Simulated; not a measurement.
The parent structure is Al in the fcc (Cu type) structure (space group Fm-3m, No. 225; a = 4.014 Å).

The other end (x = 1) is Cu in the fcc (Cu type) structure (space group Fm-3m, No. 225): 11.32 Å³/atom, gap zero.

The values are results of DFT with PBEsol, PAW potentials and a 420 eV plane-wave cutoff, no spin-orbit coupling, not measurements.

For the base:

- Shortest interatomic distance = 2.839 Å
- Band gap = zero

Now apply this change: a fraction x = 0.5 of the Al sites is given to Cu, ordered in a cell of 4 atoms (starting symmetry Pmmn) and fully relaxed.

Starting cell:

```
CELL_PARAMETERS angstrom
      0.00000    -1.90120    -1.90120
     -3.80240     0.00000     0.00000
      0.00000     3.80240    -3.80240
ATOMIC_POSITIONS crystal
  Al 0.00000 0.00000 0.00000
  Cu 0.50000 0.50000 0.75000
  Cu 0.00000 0.00000 0.50000
  Al 0.50000 0.50000 0.25000
```

Task: How does this affect the shortest interatomic distance, mixing energy and band gap?

Result: The shortest interatomic distance falls by 0.351 Å to 2.487 Å; the mixing energy amounts to -0.15 eV/atom (to 0.01 eV only: unlike meshes or grids); the band gap remains zero.

These are small ordered cells, not random alloys; other orderings at the same x differ. Relaxations started from symmetric cells, and stability against distortions was not tested. All final runs are without spin polarisation.
